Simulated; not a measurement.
**The 1x1 (111) surface of fcc Ag**

Calculation: PBE (plane waves to 420 eV, PAW).

Model: 16-atom slab (2x2 cell, four layers), 7.1 Å thick at the start (thin: gaps and levels are the slab's own), 6x6x1 mesh, Fermi-Dirac 0.1 eV, dipole correction, 8 atoms held, the rest relaxed; symmetry of the start imposed; no spin, no spin-orbit, no U.

```json
{
  "work_function_of_the_top_face": "4.44 eV",
  "cost": "about 110 core-seconds (a rough figure)"
}
```
